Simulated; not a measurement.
# GeS, carrier doping

Base system: GeS (space group Pnma, No. 62; layered, stacked along the Cartesian x axis).

```
CELL_PARAMETERS angstrom
     10.09656     0.00000     0.00000
      0.00000     3.64420     0.00000
      0.00000     0.00000     4.01941
ATOMIC_POSITIONS crystal
  Ge 0.11654 0.25000 0.11182
  Ge 0.38346 0.75000 0.61182
  Ge 0.88346 0.75000 0.88818
  Ge 0.61654 0.25000 0.38818
  S  0.85427 0.25000 0.49156
  S  0.64573 0.75000 0.99156
  S  0.14573 0.75000 0.50844
  S  0.35427 0.25000 0.00844
```

Carriers are added at fixed cell with a uniform background, and the atoms are relaxed anew at each doping; the Fermi–Dirac width is that of 300 K.

Method: DFT with PBEsol-D3(BJ), PAW potentials and a 420 eV plane-wave cutoff, no SOC.

Candidates:
(a) holes 1.0×10^22 cm⁻³
(b) electrons 5.0×10^21 cm⁻³
(c) holes 2.0×10^21 cm⁻³
(d) electrons 7.0×10^21 cm⁻³
(e) holes 7.0×10^21 cm⁻³

Before the change:

- Gap between the host's bands = 0.56 eV

Problem. Order them by gap between the host's bands, lowest first.

Solution. (d) electrons 7.0×10^21 cm⁻³ (0.33 eV), (b) electrons 5.0×10^21 cm⁻³ (0.41 eV), (c) holes 2.0×10^21 cm⁻³ (0.59 eV), (e) holes 7.0×10^21 cm⁻³ (0.69 eV), (a) holes 1.0×10^22 cm⁻³ (0.75 eV)

Carriers are added with a uniform compensating background; total energy and stress of such cells depend on the potential's zero and are not compared; many-body gap narrowing is missing at this level. Stability against distortions was not tested. The D3 term's C6 switches between coordination references near this geometry, which can add small steps to energies.
